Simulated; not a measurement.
We look at the energy of the reaction as written. Reaction: 10 Ge (diamond) + 2 CH4 (gas) → cell A + H2 (gas). The sign is products less reactants.

Cell A: a slab of Ge (diamond, Fd-3m) cut along (111), 18 atoms, hexagonal cell of 4.07 Å (14.4 Å²), symmetry P3m1, 18.8 Å thick under 16 Å of vacuum, in-plane vectors held at the crystal's; planes from bottom to top: CH3 | Ge × 10 | CH3; added, foreign or displaced atoms, above the top plane and below the bottom plane: CH3 bound through C to 1 Ge at 2.00 Å; CH3 bound through C to 1 Ge at 2.01 Å; spin state with PBE: run without spin, k-point mesh 9×9×1.
```yaml
crystal:
  lattice:
    - [4.07385, 0.00000, 0.00000]
    - [2.03693, 3.52806, 0.00000]
    - [0.00000, 0.00000, 34.88532]
  atoms:
    - { symbol: Ge, position: [0.00000, 0.00000, 0.41692] }
    - { symbol: Ge, position: [0.66667, 0.66667, 0.51204] }
    - { symbol: Ge, position: [0.00000, 0.00000, 0.70151] }
    - { symbol: Ge, position: [0.33333, 0.33333, 0.32208] }
    - { symbol: Ge, position: [0.33333, 0.33333, 0.60715] }
    - { symbol: Ge, position: [0.66667, 0.66667, 0.29851] }
    - { symbol: Ge, position: [0.00000, 0.00000, 0.48830] }
    - { symbol: Ge, position: [0.66667, 0.66667, 0.58341] }
    - { symbol: Ge, position: [0.33333, 0.33333, 0.39318] }
    - { symbol: Ge, position: [0.33333, 0.33333, 0.67826] }
    - { symbol: C, position: [0.00000, 0.00000, 0.75894] }
    - { symbol: C, position: [0.66667, 0.66667, 0.24077] }
    - { symbol: H, position: [0.29156, 0.85422, 0.76973] }
    - { symbol: H, position: [0.85422, 0.29156, 0.76973] }
    - { symbol: H, position: [0.85422, 0.85422, 0.76973] }
    - { symbol: H, position: [0.52112, 0.95777, 0.22991] }
    - { symbol: H, position: [0.95777, 0.52112, 0.22991] }
    - { symbol: H, position: [0.52112, 0.52112, 0.22991] }
```

Reference: Ge (diamond, Fd-3m), 2 atoms in the cell, a perfect crystal on lattice vectors that match the other cells', k-point mesh 9×9×9 on the run's own vectors.

Reference: an isolated H2 molecule (singlet) in a box of 11 × 11 × 13 Å.

Reference: an isolated CH4 molecule (singlet) in a box of 12 × 12 × 13 Å.

Plane-wave PAW calculations with the program, its default PAW set, cutoff 420 eV, 500 eV for r2SCAN. The structures are at rest with PBE, within the held lattices; other levels are single points on them. HSE06 runs on coarser k-point meshes, mended by the PBE difference between the two meshes. Neutral cells; Fermi-Dirac smearing of at most 0.05 eV in the solids, energies taken to zero width. The lattices are those relaxed with PBE, so at other levels the solids can be strained, which adds to the spread. A dispersion term (D3(BJ), or D4 for r2SCAN) was computed beside these levels and is taken off wherever the name lacks it. No zero-point or thermal terms. Cells are local rest points, mostly with their start's symmetry. No correction for cell size. The state moves with the level: A is free of partly filled levels with r2SCAN but metallic or partly filled with PBE. The state moves with the level: A is free of partly filled levels with HSE06 but metallic or partly filled with PBE. Cell A has symmetry P3m1 and got no random move, so less symmetric positions, which may lie lower, weren't tried. The top CH3 is staggered against the Ge-Ge bonds next to it, but the bottom CH3 is eclipsed and held so by symmetry; turning it may lower the energy of A and with it the reaction energy.

Problem. Give the value at the level r2SCAN.

Solution. 1.50 eV, for 10 Ge (diamond) + 2 CH4 (gas) → cell A + H2 (gas).

Problem. List the value at the remaining levels and say how far they part.

Solution. 
```json
[
 {"Method": "PBE", "value (eV)": "1.58", "less r2SCAN": "0.08"},
 {"Method": "HSE06", "value (eV)": "1.60", "less r2SCAN": "0.10"}
]
```

The levels span 0.10 eV, from r2SCAN (1.50) to HSE06 (1.60).
